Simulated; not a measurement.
Starting geometry of a relaxation of a model of amorphous Ta₁₆O₃₉, as a machine-learned potential (CHGNet) and a short ab initio anneal left it, thermal displacements included (the thermostat lags, so the frame can be far hotter than the set 300 K). It is a model cell: composition and starting density were chosen by hand, and all elements were melted together. Formal charges leave 2 electrons over.

```xyz
55
Lattice="9.1726 0.0000 0.0000 0.0000 9.1726 0.0000 0.0000 0.0000 9.1726" Properties=species:S:1:pos:R:3 pbc="T T T"
Ta     6.6710     1.3653     7.3011
Ta     9.0001     2.0737     3.0622
Ta     5.2151     1.6963     3.9007
Ta     8.4751     4.3891     6.5261
Ta     2.0961     8.3770     8.8036
Ta     7.2115     5.0059     3.3953
Ta     1.6799     0.5753     5.0950
Ta     7.8949     7.2866     8.2402
Ta     7.5222     7.9612     2.7122
Ta     2.9967     2.6000     8.0515
Ta     2.4907     3.9596     5.0007
Ta     1.7821     7.0137     2.6258
Ta     4.4711     5.8804     7.5763
Ta     4.9440     7.6801     4.1280
Ta     0.1789     4.0898     0.9235
Ta     5.8170     3.4811     1.0484
O      2.5401     1.0294     9.0202
O      1.7802     3.4203     9.1013
O      8.9902     0.9272     4.6444
O      8.2143     6.4667     6.6374
O      4.3409     7.0704     6.1091
O      6.1881     5.9056     8.0644
O      7.4280     4.4119     1.3064
O      4.1919     3.1967     4.3196
O      1.3854     5.8887     1.2729
O      2.3489     5.2565     3.6627
O      5.5220     4.6432     2.7109
O      0.1587     8.1189     8.9490
O      2.1182     2.4090     6.4445
O      4.5896     4.1766     8.7817
O      3.9116     6.9726     2.8210
O      6.7338     2.3579     0.0245
O      8.1451     2.4361     6.9256
O      1.5001     2.3489     3.8857
O      6.7948     8.7226     7.9321
O      3.6164     4.4026     6.5565
O      7.3439     7.0823     1.0381
O      9.1531     4.1447     2.9616
O      4.8606     2.1512     1.9823
O      1.0956     4.9483     6.0719
O      2.0714     8.9765     6.8923
O      5.8529     9.0000     3.0625
O      1.5691     8.0196     4.3883
O      6.6156     6.8414     4.1868
O      3.5506     6.9813     8.7462
O      7.1595     2.3114     3.2626
O      8.9170     4.9338     8.4307
O      2.2214     8.4766     1.6658
O      3.7234     0.2129     4.4500
O      4.8559     1.8747     7.4982
O      6.2172     0.9017     5.4773
O      0.2598     2.2966     1.2890
O      8.7249     6.5707     3.3571
O      8.8192     0.1266     2.3876
O      7.0421     4.4324     5.3184
```

Method: PBE, scalar-relativistic without spin-orbit coupling (plane waves to 420 eV, PAW). Sampling: the zone centre alone; Fermi-Dirac width 0.02 eV; no spin polarisation. The cell may change its shape at fixed volume.

Neighbours within Ta-Ta 3.12 Å, Ta-O 2.42 Å, O-O 1.58 Å count as bonded. Two cations that share two anions don't count as bonded, nor two that share one unless they lie closer than Ta-Ta 3.04 Å.

### Question
What does the relaxation do?

### Answer
The energy falls by 180 meV/atom in 15 steps, and the largest force component goes from 5.68 to 0.026 eV/Å. The calculation finished and met its thresholds. Stress components of up to 3.5 GPa stay. Mean coordination at one set of cut-offs (metal atoms count anions alone where O, N, F or Cl are present): Ta 5.44 to 5.56, O 2.23 to 2.28. A later run seeded with moments lost them.

### Question
Which 12 atoms move most, and how (Å, apart from the cell's own change and a common shift)?

### Answer

```csv
atom,dx,dy,dz
O40,-0.21,-0.60,-0.27
O33,-0.17,0.47,0.39
O51,0.24,0.47,0.09
O18,-0.25,0.12,-0.43
O37,-0.35,0.27,-0.24
O48,-0.34,-0.30,-0.16
O25,0.06,-0.44,0.11
O24,0.20,0.01,0.37
O34,0.38,-0.14,-0.02
O47,-0.16,0.36,0.07
O30,-0.26,-0.05,0.29
O19,0.25,0.07,0.27
```
